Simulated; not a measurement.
Au: response to strain

The parent structure is Au in the fcc (Cu type) structure (space group Fm-3m, No. 225; a = 4.158 Å; relaxed with 0.1 eV smearing). Axes: x, y, z lie along the cube axes.

Strains are applied to the cell and any free atomic positions relax.

Calculations: PBE, no SOC.

Notes on the quantities. energy relative to the base: free energy F; pressure: mean of the normal stresses, compression positive.

```csv
case,shortest interatomic distance,energy relative to the base,pressure
base,2.940 Å,0 meV/atom,0.0 GPa
uniaxial strain ε_zz = −2.50 %,2.904 Å,+5.6 meV/atom,[?]
uniaxial strain ε_zz = −1.50 %,2.918 Å,[?],2.2 GPa
uniaxial strain ε_zz = −1.00 %,2.925 Å,+0.9 meV/atom,1.4 GPa
uniaxial strain ε_zz = +0.50 %,2.940 Å,+0.2 meV/atom,-0.7 GPa
uniaxial strain ε_zz = +1.00 %,2.940 Å,+0.8 meV/atom,-1.3 GPa
uniaxial strain ε_zz = +1.50 %,2.940 Å,+1.8 meV/atom,-2.0 GPa
uniaxial strain ε_zz = +2.00 %,2.940 Å,[?],-2.6 GPa
uniaxial strain ε_zz = +2.50 %,2.940 Å,+5.0 meV/atom,-3.2 GPa
uniaxial strain ε_zz = +3.00 %,2.940 Å,+7.1 meV/atom,-3.7 GPa
```

Q: Some entries are withheld; estimate them.

A: 
- uniaxial strain ε_zz = −2.50 %, pressure: 3.8 GPa
- uniaxial strain ε_zz = −1.50 %, energy relative to the base: +2.0 meV/atom
- uniaxial strain ε_zz = +2.00 %, energy relative to the base: +3.2 meV/atom

No phonon test of stability was made.
